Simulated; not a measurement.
The parent structure is WS$_{2}$ in the 2H-MoS2 type structure (space group P6_3/mmc, No. 194; a = 3.170 Å, c = 12.492 Å; layered, stacked along the Cartesian z axis).

Level of theory: r2SCAN+rVV10, PAW, cutoff 500 eV, without spin-orbit coupling.

Base values:

| Item | Result |
|---|---|
| Band gap | 1.13 eV |
| Shortest interatomic distance | 2.407 Å |

Now apply this change: the layers are restacked (one layer a cell, next layer not shifted, start P-6m2; a/√3 is a third of the long diagonal of a hexagonal layer's cell, and shifts in brackets are in units of the in-plane vectors) and relaxed.

Starting cell:

```yaml
crystal:
  lattice:
    - [-1.58498, -2.74527, 0.00000]
    - [-1.58498, 2.74527, 0.00000]
    - [0.00000, 0.00000, -6.24590]
  atoms:
    - { symbol: S, position: [0.66667, 0.33333, 0.00000] }
    - { symbol: W, position: [0.33333, 0.66667, 0.74980] }
    - { symbol: S, position: [0.66667, 0.33333, 0.49960] }
```

Task: Predict the new band gap, gap character and shortest interatomic distance.

Result: The band gap grows by 0.36 eV, from 1.13 eV to 1.49 eV; the gap character (in this cell's own zone, which can be folded) comes out as indirect, A → k = (0.167, 0.167, 0) in the run's primitive reciprocal basis; the shortest interatomic distance is nearly the same (2.407 Å against 2.406 Å).

With W present, leaving out spin-orbit coupling can change the band edges. Whether these cells are dynamically stable was not tested. Labels are those of the standard path for the cell's own space group.
